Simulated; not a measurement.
The structure below was relaxed with r2SCAN, without spin-orbit coupling, earlier PAW set.

Space group Fddd, origin choice 1 (No. 70); a = 4.0603 Å, b = 6.3021 Å, c = 8.3495 Å, α = β = γ = 90.00°

| atom | site | symmetry | x | y | z |
|---|---|---|---|---|---|
| C | 16g | ..2 | 0.0000 | 0.0000 | 0.0904 |
| Ti | 8b | 222 | 0.5000 | 0.5000 | 0.5000 |

### Question
Write out a cell with all atoms.

### Answer
```xyz
24
Lattice="4.0603 0.0000 0.0000 0.0000 6.3021 0.0000 0.0000 0.0000 8.3495" Properties=species:S:1:pos:R:3 pbc="T T T"
C      3.0452     4.7266     2.8422
C      3.0452     4.7266     1.3326
C      2.0301     0.0000     3.4199
C      0.0000     0.0000     0.7548
Ti     3.0452     1.5755     2.0874
Ti     2.0301     0.0000     0.0000
C      3.0452     1.5755     7.0169
C      3.0452     1.5755     5.5073
C      2.0301     3.1510     7.5947
C      0.0000     3.1510     4.9296
Ti     3.0452     4.7266     6.2621
Ti     2.0301     3.1510     4.1747
C      1.0151     4.7266     7.0169
C      1.0151     4.7266     5.5073
C      0.0000     0.0000     7.5947
C      2.0301     0.0000     4.9296
Ti     1.0151     1.5755     6.2621
Ti     0.0000     0.0000     4.1747
C      1.0151     1.5755     2.8422
C      1.0151     1.5755     1.3326
C      0.0000     3.1510     3.4199
C      2.0301     3.1510     0.7548
Ti     1.0151     4.7266     2.0874
Ti     0.0000     3.1510     0.0000
```
This is the conventional cell.

Stability against distortions was not tested. The final runs are not spin-polarised. The cell was made from TiSi2 by this change: Si → C; the result is a hypothetical phase, not in the database extracts checked. TiC2 changed shape or symmetry markedly on relaxing and may have left the parent's structure type. TiC2 has a high density of states at the Fermi level and may be magnetic at this level.
